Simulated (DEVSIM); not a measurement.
Structure: TiN/AlN/p-Ge capacitor, at 300 K.

Layer 1 from the left is AlN, thickness (nm) 16.0. Layer 2 from the left is Ge, thickness (nm) 430, Na (cm⁻³) 1.9e18.

Metal gate on the left, work function 4.7 eV. Fixed charge at the semiconductor interface 0 cm⁻² (in units of +e); no interface traps.

Constants are typed, rounded textbook-type inputs, not results; the design itself was drawn at random and stands for no fabricated device. Values at 300 K.

AlN: gap (eV) 6.1, affinity (eV) 1.9, permittivity 8.5. Ge: gap (eV) 0.664, affinity (eV) 4, permittivity 16, Nc (cm⁻³) 1.04e19, Nv (cm⁻³) 6e18.

Model (solved in DEVSIM): 1D Poisson equation in equilibrium, Boltzmann statistics, complete ionisation; no quantum confinement or tunnelling. Metal contacts follow the ideal Schottky-Mott rule: no Fermi-level pinning, no interface dipoles.

Q: What does the simulation give for the flat-band voltage, the minimum of the low-frequency capacitance?

A: flat-band voltage 0.07 V; minimum of the low-frequency capacitance 0.284 μF/cm².
